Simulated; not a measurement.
Given:

End structure of H2O on the 1x1 (0001) surface of hcp Co, ferromagnetic, one in a 2x2 cell, started at the site 'top Co':

```xyz
19
Lattice="4.9858 0.0000 0.0000 -2.4929 4.3179 0.0000 0.0000 0.0000 25.5000" Properties=species:S:1:pos:R:3 pbc="T T T"
Co     1.2465     0.7196     9.7630
Co     0.0000     2.8786     9.7630
Co     3.7394     0.7196     9.7630
Co     2.4929     2.8786     9.7630
Co     0.0000     1.4393    11.7164
Co    -1.2465     3.5982    11.7164
Co     2.4929     1.4393    11.7164
Co     1.2465     3.5982    11.7164
Co     1.2361     0.7257    13.7901
Co    -0.0002     2.8683    13.7866
Co     3.7477     0.7265    13.7867
Co     2.4915     2.8792    13.7666
Co    -0.0051     1.4409    15.8246
Co    -1.2442     3.5949    15.7099
Co     2.4954     1.4396    15.7132
Co     1.2497     3.5995    15.7090
O      0.1231     1.4170    18.1655
H      0.9257     1.9777    18.1859
H      0.4748     0.5050    18.2149
```

Slab: 19 atoms, 6.0 Å thick at the start under the adsorbate (thin: gaps and levels are the slab's own); k 7x7x1, smearing 0.1 eV, dipole-corrected; 8 atoms held, the rest relaxed; no symmetry held; spin-polarised, no spin-orbit, no U, no dispersion correction. At the end it is bonded to Co. In PBE it is, or lies within 0.03 eV of, the lowest of the starts that converged.

A negative adsorption energy means that the adsorbate is more stable on the surface than in its reference.

Q: Estimate the change of the work function that PBE run with an electronic-structure code returns for this input.

A: -0.97 eV

Q: Estimate the change of the step from the bottom to the top vacuum level, against the clean slab that PBE returns for this input.

A: -0.96 eV

Q: Predict the work function of the top face from PBE.

A: 4.01 eV

Q: Estimate the adsorption energy against H2O(g) that PBE returns for this input.

A: -0.22 eV
